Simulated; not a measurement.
A user runs the unnamed code on a (001) slab of NiO (cut from a parent of space group no. 225; 8 atoms in the cell) and asks whether the run is sound. The aim is a self-consistent single point with DFT, PBE, plane waves, PAW files.

Cell that was meant: a = 2.9873 Å, b = 4.2247 Å, c = 16.2700 Å, α = 90.00°, β = 90.00°, γ = 135.00°.

Part of the input:

Unnamed-code input:
```yaml
    - { symbol: O, position: [1.000000, 0.500000, 0.692686] }
    - { symbol: O, position: [0.000000, 0.000000, 0.564229] }
basis:
  ecutwfc: 9.2 Ry
kpoints:
  mp_grid:
    grid: [9, 9, 1]
```

The program printed (abridged):

```
   [... lines left out ...]
Symmetry: 16 space group operations
Space group: P4/nmm (ITA 129), of the structure as read, at distance tolerance 5.3e-5 Å
Magnetic group: BNS 129.411 (UNI 1071), of the structure as read, at distance tolerance 5.3e-5 Å
k-points: 15 of 81
Initial density: superposition of atomic densities (neutral atoms: chi_scale 0, normalization atom)
Starting moments: Σ|m| = 8 μB on 4 of 8 sites
Initial wavefunctions: pseudopotential atomic-orbital guess
Eigensolver: davidson
Functional: x = pbe(κ = 0.804, μ = 0.2195149727645171), c = pbe(β = 0.06672455060314922)
SCF iter   1: F=—  HF=-25081.096419 eV  |F-HF|=—  |Δ(HF+E_count)|=         —  Δρ=6.96e-1 (↑6.96e-1 ↓4.89e-1)  dr2=1.27e3  dr2_m=1.53e1  M=4.682 μB ∫|m|=5.215 μB  β_m=0.30  ethr=3.10e-3  ⟨swp⟩=9.1  Hψ=8491  notcnv=0
Mixer restart at iter 1: flushing history
all-band conjugate gradients solve this SCF's bands
preconditioner: auto → LDOS
   [... lines left out ...]
SCF iter  19: F=—  HF=-24526.058123 eV  |F-HF|=—  |Δ(HF+E_count)|=   2.58e-9  Δρ=6.77e-7 (↑6.77e-7 ↓5.32e-7)  dr2=4.67e-10  dr2_m=3.01e-10  M=-0.000 μB ∫|m|=0.000 μB  β_m=0.98  ethr=2.79e-12  ⟨swp⟩=3.0  Hψ=3441  notcnv=0  defer=211
SCF iter  20: F=-24526.058123 eV  HF=-24526.058123 eV  |F-HF|=4.26e-10  |Δ(HF+E_count)|=  6.40e-10  Δρ=3.38e-7 (↑1.98e-7 ↓3.38e-7)  dr2=4.45e-10  dr2_m=4.65e-11  M=-0.000 μB ∫|m|=0.000 μB  ethr=1.00e-12  ⟨swp⟩=12.7  Hψ=9320  notcnv=0
SCF 1 converged in 20 iterations: F = -24526.058123 eV  dr2 = 4.45e-10
WARN: the starting moments were not kept: the SCF closed with an absolute magnetisation of 2.9e-5 μB, where they sum to 8 μB in size (4 sites) …
   [... lines left out ...]
Absolute magnetization: 0.0000 μB (∫|ρ↑−ρ↓|, with the PAW one-centre terms)
Free energy (F): -24526.058123 eV
Fermi energy:    0.906836 eV
   [... lines left out ...]
  atom   8  O      0.00000000     0.00000000     0.86085669
--- Stress (GPa, compression-positive) ---
     -262.659047       0.000000       0.000000
        0.000000    -262.659047       0.000000
        0.000000       0.000000    -259.574556
  P = ⅓ Tr σ = -261.6309 GPa (-2616.309 kbar)
  The stress holds the Pulay correction. Without it, at fixed plane waves, as pw.x and ABINIT print it: P = -3632.6915 GPa
```

Q: Can these results be used? Check the input.

A: The run is not sound. The fault is a basis or grid far too coarse for these potentials. Far below the cutoff that the potentials were made for, the basis cannot represent the orbitals near the nuclei, and energies, forces and above all the stress go wrong. To fix it, restore the cutoff that the potentials need and check convergence. The run converged in 20 iterations without an error; against the sound input the free energy rises by 137 eV/atom, the largest force goes from 0.424 to 10.99 eV/Å and the size of the net moment goes from 0.90 to 0.00 μB/atom.

An input that runs soundly differs in these lines (not the only fix; some lines may just follow from the change or write a value another way):
```diff
-  ecutwfc: 9.2 Ry
+  ecutwfc: 30.9 Ry
```

With that input, the run converged in 13 iterations: free energy E − TS (on the zero of these files) -25622.0002 eV; Fermi level (on the code's own zero) 4.85 eV; pressure averaged over the cell with its vacuum -3.35 GPa; largest force (vector length) 0.424 eV/Å; size of the cell's spin moment 7.23 μB (DFT, PBE, plane waves, PAW files).

On the sound input: the starting cell has typed, rounded lattice constants, without a prior relaxation at this level. The slab is cut from that crystal, and its faces are unrelaxed. Its lattice was rescaled in the plane by a random factor within 2.5 % of one. The magnetic order is ferromagnetic, as in the typed start, with all Ni moments parallel, whereas bulk NiO is an antiferromagnet; other orders were not searched systematically. The program warned that, by what it read of turns of the moments, another magnetic order lies lower.

These are the values that this program gave, and no reference: magnetic slabs can end in a higher state.
